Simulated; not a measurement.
Data:

End structure of monolayer 1H MoSe2 under -2 % biaxial strain:

```xyz
3
Lattice="3.2535 0.0000 0.0000 -1.6268 2.8176 0.0000 0.0000 0.0000 22.5000" Properties=species:S:1:pos:R:3 pbc="T T T"
Mo     0.0000     1.8784    11.2500
Se     1.6268     0.9392    12.9420
Se     1.6268     0.9392     9.5580
```

Model: 3-atom slab, 6x6x1 mesh, Fermi-Dirac 0.025 eV, dipole correction, single point; on the structure that PBE left under its start's symmetry; no spin, no spin-orbit, no U.

**Question.** Give the highest filled level below the top vacuum level at the level HSE06, at the PBE geometry.

**Answer.** 5.63 eV

**Question.** Give the gap of the slab on its k-mesh at the level HSE06, at the PBE geometry.

**Answer.** 2.05 eV
